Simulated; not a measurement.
**What 5 layers does to BP**

Consider BP in the zinc blende structure (space group F-43m, No. 216; a = 4.5483 Å). Axes: x, y, z lie along the cube axes.

One thing is altered: a free-standing slab of 5 layers (10 atoms, 2 a layer) is cut normal to [110], with 15 Å of vacuum and the in-plane cell held at bulk.

Method: PBE (PAW, scalar-relativistic without spin-orbit coupling), earlier PAW set. k-mesh 10×7×1 (Γ-centred); smearing 0.05 eV (Fermi–Dirac), for the changed cell.

The shortest interatomic distance decreases by 7.05 pm to 189.9 pm and the band gap shrinks by 0.70 eV (1.25 eV → 0.55 eV). The gap character comes out as indirect, Γ → X–U (20 % along) and the smallest direct gap shrinks by 2.256 eV to 1.14 eV. The valence-band top at Γ (three highest levels, from the VBM) goes from 0.00, 0.00, 0.00 eV to 0.00, -0.05, -0.55 eV and the excess energy per area of both faces (slab less bulk energy over the cell's area: twice a surface energy) amounts to 3.94 J/m². The thickness between the outermost nuclei is 6.72 Å and the change of the spacing d12 from its bulk value of 1.608 Å comes out as -7.0 %. The change of the spacing d23 from its bulk value of 1.608 Å is +0.7 %.

Final structure:

```
CELL_PARAMETERS angstrom
      3.21612     0.00000     0.00000
      0.00000     4.54829     0.00000
      0.00000     0.00000    21.43225
ATOMIC_POSITIONS crystal
  P  0.75000 0.50084 0.34324
  B  0.25000 0.29412 0.36606
  P  0.25000 0.98061 0.42457
  B  0.75000 0.73641 0.42428
  P  0.75000 0.48774 0.50000
  B  0.25000 0.23830 0.50000
  P  0.25000 0.98061 0.57543
  B  0.75000 0.73641 0.57572
  P  0.75000 0.50084 0.65676
  B  0.25000 0.29412 0.63394
```

Cost of the whole job for the changed cell (relaxation, final SCF and bands): around 2.3 core-minutes (rough).

Slab and bulk use different k-meshes, which limits the precision of the excess energy. Whether these cells are dynamically stable was not tested. k-point labels follow each cell's own Brillouin zone.
